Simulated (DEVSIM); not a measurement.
DEVSIM, 1D drift-diffusion, Boltzmann statistics, complete ionisation; no tunnelling, impact ionisation, image-force lowering or self-heating.

Structure: illuminated In0.49Ga0.51P p-on-n cell, one wavelength, at 300 K.

```tsv
layer (left to right)	material	thickness (μm)	Nd (cm⁻³)	Na (cm⁻³)	τn (s)	τp (s)	absorption coefficient (cm⁻¹)
1	In0.49Ga0.51P	0.160	-	5.4e17	1.5e-10	2.9e-11	5700
2	In0.49Ga0.51P	3.00	4.9e15	-	1.4e-9	1.4e-9	5700
```

Left contact: ohmic, minority electron recombination velocity 800 cm/s. Right contact: ohmic, minority hole recombination velocity 100 cm/s. Voltage is applied to the left contact. Recombination: SRH at mid-gap, radiative, Auger. Light enters at the left, 2.9e18 photons cm⁻² s⁻¹, one pass, no reflection. Mobility is μmin + (μ − μmin)/(1 + (N/Nref)^α).

The device is made up for the run: typed textbook-type constants, with dimensions and the other settings drawn at random. Values at 300 K.

```
parameter      In0.49Ga0.51P
-------------  -------------
gap (eV)                1.89
affinity (eV)              4
permittivity            11.8
Nc (cm⁻³)               9e17
Nv (cm⁻³)             1.3e19
μn (cm²/Vs)             1500
μp (cm²/Vs)               80
μn,min                   400
μp,min                    15
Nref,n                  2e16
Nref,p                1.5e17
αn                       0.7
αp                       0.8
B (cm³/s)              1e-10
Cn (cm⁶/s)             3e-30
Cp (cm⁶/s)             3e-30
```

One input was changed, with this effect: fill factor little changed (0.69); dark forward voltage at 100 A/cm² 1.633 → 1.628 V; share of generated pairs collected at short circuit 0.604 → 0.596; open-circuit voltage little changed (1.388 V).

Q: Which change was it?
A. photon flux 2.9e+18 → 2.9e+19 cm^-2 s^-1
B. minority lifetime in layer 1 1.5e-10 → 4.5e-11 s
C. constant mobility in place of the doping-dependent one
D. recombination velocity at the left contact 800 → 100 cm/s
E. Auger recombination switched off

A: B, minority lifetime in layer 1 1.5e-10 → 4.5e-11 s
